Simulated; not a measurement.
Levels about the gap of amorphous Si45C27N24 (96 atoms in a cell of 1220 Å³, 2.62 g/cm³; zone centre alone, so wide bands show as single levels with stretches between that a denser mesh fills), at the geometry that PBE relaxed, where it gives 0.0 GPa on a denser mesh. The participation number counts the atoms over which a state spreads; weights are charges in smoothed Voronoi cells. The levels come from a single point, so bond lengths are those of that geometry. Method of the levels: PBE, scalar-relativistic without spin-orbit coupling. Sampling: the zone centre alone; Fermi-Dirac width 0.02 eV; no spin polarisation. At PBE the levels at both edges of the gap are localised (band-tail or defect states), and the nearest levels that spread over more atoms lie at -0.63 and +0.66 eV at the zone centre.

It comes from a melt-quench run on a machine-learned potential (CHGNet), relaxed afterwards by DFT. N atoms were pushed apart under 1.9 Å during the dynamics, to hinder bonds among them. The hot cell started wider than the set density and was brought back towards it in steps. It is the lowest in DFT energy of 8 quenches. It is a model cell: composition and starting density were chosen by hand, and all elements were melted together. No dispersion term was used. A short ab initio anneal came between quench and relaxation. Its density started from a set value of 2.52 and ended at 2.62 g/cm³. Cooling (nominally 400 K/ps over its main leg) ran many orders faster than in experiment, which tends to leave more defects and strain. Values belong to this one cell and scatter from quench to quench. Volume and shape were free in the relaxation. On a 2×2×2 Γ-centred mesh force components of up to 0.19 eV/Å stay, since the relaxation ran on the zone centre alone.

```tsv
E - E(highest filled), eV	filling	participation number	largest on	weight Si	weight C	weight N
-0.99	filled	44.2	N, 2 neighbours	0.38	0.31	0.31
-0.95	filled	33.0	C, 3 neighbours	0.36	0.39	0.25
-0.88	filled	37.8	N, 2 neighbours	0.40	0.31	0.29
-0.73	filled	33.4	Si, 4 neighbours	0.49	0.30	0.21
-0.69	filled	39.3	Si, 3 neighbours	0.44	0.29	0.27
-0.63	filled	21.6	N, 2 neighbours	0.39	0.26	0.34
0.00	filled	13.9	Si, 3 neighbours	0.69	0.15	0.16
0.35	empty	11.8	C, 3 neighbours	0.41	0.30	0.28
0.66	empty	28.3	C, 3 neighbours	0.42	0.45	0.14
0.80	empty	27.1	C, 3 neighbours	0.45	0.34	0.21
0.97	empty	47.7	C, 3 neighbours	0.45	0.35	0.20
1.04	empty	49.2	Si, 4 neighbours	0.50	0.30	0.20
1.14	empty	32.2	Si, 3 neighbours	0.55	0.24	0.21
1.28	empty	36.5	C, 3 neighbours	0.51	0.28	0.20
```

Most localised among these is the empty level at +0.35 eV, on a C atom, which has 3 neighbours (N 1.28 Å, Si 1.87 Å, Si 1.88 Å).
